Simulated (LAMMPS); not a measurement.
System: Cu (fcc) with 90 % of Cu sites Zr, 2048 atoms, at 1440 K and 0 GPa, started as the crystal. The fcc lattice did not hold: the box ended far from cubic, with about 14 neighbours around each Zr instead of the 12 of fcc. The phase reached is unclear.

Computed with classical MD, pair style eam/fs, file CuZr_mm.eam.fs (LAMMPS).

Problem. What does the simulation give for the volume per atom, the first peak of g(r), Zr-Zr, the most common Zr-Zr-Zr angle, the most common Zr-Cu-Zr angle, the first peak of g(r), Cu-Cu?

Solution. volume per atom: 22.9570 ± 0.0008 Å³; first peak of g(r), Zr-Zr: 3.16 Å, height 3.0; most common Zr-Zr-Zr angle: in the 3° bin centred on 55.5° (mean of all 96°); most common Zr-Cu-Zr angle: in the 3° bin centred on 58.5° (mean of all 96°); first peak of g(r), Cu-Cu: 2.56 Å, height 2.0.

Caution: the random arrangement on an fcc lattice was only the start. The values belong to the distorted structure that it turned into, not to an fcc alloy, and this need not be a phase that exists in equilibrium.
